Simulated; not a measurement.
Run on Li₃As (P6_3/mmc, 8 atoms in the cell): zone-centre phonon calculation.

Computed with LDA (PW92), default PAW files made with PBE (plane waves).

```yaml
crystal:
  lattice:
    - [4.35449, 0.00000, 0.00000]
    - [-2.17725, 3.77110, 0.00000]
    - [0.00000, 0.00000, 7.76885]
  atoms:
    - { symbol: Li, position: [0.00000, 0.00000, 0.25000] }
    - { symbol: Li, position: [0.00000, 0.00000, 0.75000] }
    - { symbol: Li, position: [0.33333, 0.66667, 0.58522] }
    - { symbol: Li, position: [0.66667, 0.33333, 0.41478] }
    - { symbol: Li, position: [0.66667, 0.33333, 0.08522] }
    - { symbol: Li, position: [0.33333, 0.66667, 0.91478] }
    - { symbol: As, position: [0.33333, 0.66667, 0.25000] }
    - { symbol: As, position: [0.66667, 0.33333, 0.75000] }
```

Reference input (self-consistent single point, DFT, LDA (PW92), plane waves, default PAW files made with PBE): basis.ecutwfc = 420 eV; kpoints.mp_grid.grid = 7 7 3; hamiltonian.xc = lda; hamiltonian.pseudopotentials = {kind: paw} (the program's default PAW files); scf.occupations.method = fixed. This run's input differs from it in these lines:

```diff
@@ -26,6 +26,8 @@
     method: fixed
-output:
-  forces: true
-  eigenvalues: true
-  stress: true
+  convergence:
+    dr2_threshold: 1.0e-09 eV
+phonons:
+  method: dfpt
+  dielectric: true
+  rigid_motions: translations
```

Output (repeated stretches shortened):

```
SCF iter   1: F=—  HF=-10763.291213 eV  |F-HF|=—  |Δ(HF+E_count)|=         —  Δρ=5.62e-3  dr2=1.50e-2  ethr=1.77e-3  ⟨swp⟩=4.5  Hψ=4600  notcnv=0  defer=223
all-band conjugate gradients solve this SCF's bands
preconditioner: auto → Resta (q_TF=auto, 2.318 Å⁻¹)
SCF iter   2: F=—  HF=-10763.265733 eV  |F-HF|=—  |Δ(HF+E_count)|=   2.55e-2  Δρ=2.57e-3  dr2=3.34e-3  ethr=3.12e-5  ⟨swp⟩=2.0  Hψ=2914  notcnv=0  defer=260
   [... lines left out ...]
SCF iter   5: F=—  HF=-10763.261220 eV  |F-HF|=—  |Δ(HF+E_count)|=   8.77e-6  Δρ=2.46e-5  dr2=8.37e-7  ethr=3.48e-8  ⟨swp⟩=2.0  Hψ=2096  notcnv=0  defer=106
SCF iter   6: F=—  HF=-10763.261220 eV  |F-HF|=—  |Δ(HF+E_count)|=   4.86e-7  Δρ=1.08e-5  dr2=1.30e-7  ethr=1.74e-9  ⟨swp⟩=2.0  Hψ=1834  notcnv=0  defer=106
SCF iter   7: F=—  HF=-10763.261220 eV  |F-HF|=—  |Δ(HF+E_count)|=   6.02e-8  Δρ=1.26e-6  dr2=2.95e-9  ethr=2.71e-10  ⟨swp⟩=2.0  Hψ=1519  notcnv=0  defer=106
SCF iter   8: F=-10763.261220 eV  HF=-10763.261220 eV  |F-HF|=1.82e-12  |Δ(HF+E_count)|=   1.02e-9  Δρ=2.25e-7  dr2=1.10e-10  ethr=2.08e-12  ⟨swp⟩=11.9  Hψ=8175  notcnv=0
SCF 1 converged in 8 iterations: F = -10763.261220 eV  dr2 = 1.10e-10
DFPT response loops at Γ: preconditioner auto → Resta (q_TF=auto, 2.318 Å⁻¹)  ε∞=8.7 (no band partly filled) …
── the response to a field inside a basis, on 10×10×6 k-points: an SCF that follows is theirs, and a resumed run solves both again ──
Crystal: 8 atoms, lattice volume = 127.574 Å³
Bands: 25, of which v1, the nominal top of the filled ones, is band 24 counted from 1 (23 counted from 0)
k-points: 90 of 600 (irreducible under 8 space group operations)
Initial density: handed on by an earlier stage of this run
Initial wavefunctions: pseudopotential atomic-orbital guess (no wavefunctions were taken with the density)
   [... lines left out ...]
WARN: field response: ε∞ stands inside a basis, on 10×10×6 points …
Free energy (F): -10763.261220 eV
Fermi energy:    4.162834 eV
   [... lines left out ...]
         80.22      2             0.0000
        135.63      1             0.0000
        189.20      1             3.9526
   [... 13 lines left out ...]
  optical modes at Γ + LO–TO along q̂ = [0.0000, 0.0000, 1.0000]:
      ω (cm⁻¹)  modes    IR ((D/Å)²/amu)
         80.22      2             0.0000
        135.63      1             0.0000
        201.57      1             1.1412
   [... 11 lines left out ...]
```

The run's two SCFs (the second on the field response's k-points) took 14 iterations in all. 

Summary of the result:
| Property | Result |
|---|---|
| Free energy E − TS (on the zero of these files) | -10763.2612 eV |
| Top of the valence band (on the code's own zero) | 4.16 eV |
| Gap on the k-point mesh | 0.80 eV |
| Zone-centre frequencies (cm⁻¹; negative means imaginary) | 0, 0, 0, 80, 80, 136, 189, 204, 204, 206, 227, 227, 286, 289, 289, 293, 293, 317, 416, 416, 420, 420, 421, 450 |
| ε∞, with the field response solved on 10×10×6 k-points (xx, yy, zz) | 7.50, 7.50, 7.54 |
| Born charges, also from 10×10×6 k-points (mean of the diagonal, e) | Li 0.80, Li 0.80, Li 0.86, Li 0.86, Li 0.86, Li 0.86, As -2.53, As -2.53 |

The starting cell comes from a database of computed structures (which also holds hypothetical and non-ambient phases and stackings), without a prior relaxation at this level. Its lattice was rescaled by up to half a per cent. The frequencies listed for the zone centre hold no LO-TO term.

Cost on one core of a shared machine: roughly 4 min.

Keys are those of the program.
